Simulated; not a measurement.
Phonon-limited resistivity of TiS (P6_3/mmc) against temperature in μΩ·cm, the program with PBEsol, DFPT electron-phonon coupling, linearised Boltzmann equation, harmonic crystal at a fixed cell. x, y and z are the axes of this cell:
```
TiS
1.0
    3.20633     0.00000     0.00000
   -1.60316     2.77676     0.00000
    0.00000     0.00000     6.40789
Ti S
2 2
Direct
  0.00000   0.00000   0.00000
  0.00000   0.00000   0.50000
  0.33333   0.66667   0.25000
  0.66667   0.33333   0.75000
```

```csv
T,"ρ (x, y)",ρ (z)
100 K,6.0,4.5
150 K,14.5,11.3
200 K,[?],18.5
250 K,31,[?]
273 K,34,28
300 K,37,31
```

Problem. Some entries are withheld; supply them.

Solution. 
- 200 K, ρ (x, y): 23
- 250 K, ρ (z): 25

A metal at this level (no band gap). Only scattering by harmonic phonons is included (no impurities, grain boundaries, electron-electron scattering or thermal expansion). Spin-orbit coupling is left out. Halving the electron mesh (32x32x16) moves the resistivity by up to 15 %. Smearing 0.20 eV; phonons on a 5x5x2 q mesh, which this run doesn't test and which matters most at low temperature.

Formula and space group known from diffraction (Crystallography Open Database), not checked to be the room-temperature form: TiS (P6_3/mmc).
